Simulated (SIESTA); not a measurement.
A short convergence ladder for CdSe (R3m, 2 atoms in the cell)

```
CELL_PARAMETERS angstrom
      0.00000     3.04013     3.04013
      3.04013     0.00000     3.04013
      3.04013     3.04013     0.00000
ATOMIC_POSITIONS crystal
  Cd 0.00475 0.00475 0.00475
  Se 0.25000 0.25000 0.25000
```

Base method: LDA PW92, numerical atomic orbitals DZP, PseudoDojo LDA standard norm-conserving potentials (rewritten from UPF to PSML) (SIESTA).

Base settings: XC.functional = LDA; XC.authors = PW92; potentials = PseudoDojo LDA standard; PAO.BasisSize = DZP; PAO.EnergyShift = 0.005 Ry; MeshCutoff = 400 Ry; kgrid.MonkhorstPack = 6 6 6; OccupationFunction = FD; ElectronicTemperature = 0.01 eV; MaxSCFIterations = 150.

**The width of Fermi-Dirac smearing**

The mesh stays at the base's, so the ladder's end is converged at best in this setting alone.

Only quantities that move along the ladder and can be compared are tabulated.

```tsv
ElectronicTemperature	free energy less the last step's (meV/atom)	pressure (GPa)	largest difference of a force vector from the last step's (eV/Å)
1 eV	-289.54	1.86	0.019
0.5 eV	-24.23	-1.04	0.003
0.2 eV	-1.25	-1.50	0.000
0.1 eV	-0.10	-1.54	0.000
0.02 eV	0.00	-1.55	0.000
```

Widest ElectronicTemperature that holds the forces within 0.005 eV/Å of the last step, with all finer ones: 0.5 eV; the step before is off by 0.019 eV/Å.

Widest ElectronicTemperature that holds the free energy within 5 meV/atom of the last step, with all finer ones: 0.2 eV; the step before is off by 24 meV/atom.

Widest ElectronicTemperature that holds the pressure within 1 GPa of the last step, with all finer ones: 0.5 eV; the step before is off by 3.4 GPa.

On the base run: the starting cell has typed, rounded lattice constants, without a prior relaxation at this level. Its lattice was rescaled by up to half a per cent. One atom was moved a little off its site on purpose. Values carry the incompleteness of an atom-centred basis.
